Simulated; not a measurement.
Competing hops of interstitial H in beta Ge3N4, charge state +1

Defect: interstitial H in beta Ge3N4, charge state +1. Computed with PBE, PAW (plane waves to 420 eV).

Cell of 84 host sites held at the relaxed PBE lattice; one k-point at (0.250, 0.250, 0.250); Fermi-Dirac width 0.01 eV, spin-restricted; finite-size errors left in. No zero-point or tunnelling terms. The charge state is imposed; whether it is stable for some Fermi level was not computed. Sites that were not tried may lie lower.

Barriers: single points on a 2×2×2 k-point mesh shifted by half a step along c at the bands' geometries.

| Route | Start site over the lowest site run (eV) | Hop (Å) | Forward barrier (eV) | Backward barrier (eV) | Neighbours at the start | Neighbours at the saddle | Saddle order | Forward, on the band's own sampling (eV) |
|---|---|---|---|---|---|---|---|---|
| a direct jump of one H atom (a rearrangement that moves the defect's centre by under 1 Å) | 0.00 | 0.60 | 0.16 | 0.16 | N at 1.07, N at 1.75 Å | 2 N at 1.32 Å | not checked, on a symmetry element | 0.16 |
| a concerted move, in which H travels most | 0.00 | 2.52 | 1.65 | 1.65 | N at 1.07, N at 1.75 Å | N at 1.01 Å | not checked, on a symmetry element | 1.65 |

Paths come from climbing-image nudged elastic band runs. Of the routes that converged and passed our checks, the lowest saddle point lies 0.16 eV above the lowest of the sites run (a direct jump of one H atom (a rearrangement that moves the defect's centre by under 1 Å)); other sites, such as split forms, and other routes may lie lower. A band can be held on a symmetry element, so unchecked saddle points there may be too high. A further band (a direct jump of one H atom, 3.00 Å) gave 1.39 eV forward on its own sampling, 1.70 eV above the lowest site run, but the program raised a doubt about an end point of the band, so it is not taken as a result.

The whole set of runs took around 5 core-hours (rough).
